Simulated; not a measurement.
Related cells compared by their band gap.

Cell A: Si (P6₃/mmc), 4 atoms in the cell; this is a structure built by hand that this text hasn't matched to a measured one, k-point mesh 12×12×6 on the run's own vectors.
```
CELL_PARAMETERS angstrom
      3.85112     0.00000     0.00000
     -1.92556     3.33517     0.00000
      0.00000     0.00000     6.36510
ATOMIC_POSITIONS crystal
  Si 0.33333 0.66667 0.06294
  Si 0.66667 0.33333 0.56294
  Si 0.66667 0.33333 0.93706
  Si 0.33333 0.66667 0.43706
```

Cell B: Ge (P6₃/mmc), 4 atoms in the cell; this is a structure built by hand that this text hasn't matched to a measured one, k-point mesh 12×12×6 on the run's own vectors.
```yaml
crystal:
  lattice:
    - [4.05816, 0.00000, 0.00000]
    - [-2.02908, 3.51447, 0.00000]
    - [0.00000, 0.00000, 6.69327]
  atoms:
    - { symbol: Ge, position: [0.33333, 0.66667, 0.06280] }
    - { symbol: Ge, position: [0.66667, 0.33333, 0.56280] }
    - { symbol: Ge, position: [0.66667, 0.33333, 0.93720] }
    - { symbol: Ge, position: [0.33333, 0.66667, 0.43720] }
```

All numbers come from an electronic-structure code, plane waves with PAW, its PAW set soft_1, cutoff 500 eV. The structures are at rest with PBE; other levels are single points on them. Neutral cells; Fermi-Dirac smearing of at most 0.05 eV in the solids, energies taken to zero width. The lattices are those relaxed with PBE, so at other levels the solids can be strained. The runs are scalar-relativistic, without spin-orbit coupling. A dispersion term ran beside these levels; it doesn't touch the electrons. Gaps are highest filled to lowest empty Kohn-Sham level on the run's k-point mesh, states of defects and surfaces included; edges off the mesh make the true gap smaller, and under 0.08 eV counts as none; a gap is called direct where the least direct separation is within 0.02 eV of it.

Question: What does r2SCAN give for the band gap of each cell (eV)?

Answer: 
```json
[
 {"cell": "A", "r2SCAN": "0.64 (indirect)"},
 {"cell": "B", "r2SCAN": "none"}
]
```

With r2SCAN the value of A exceeds that of B by 0.64 eV.
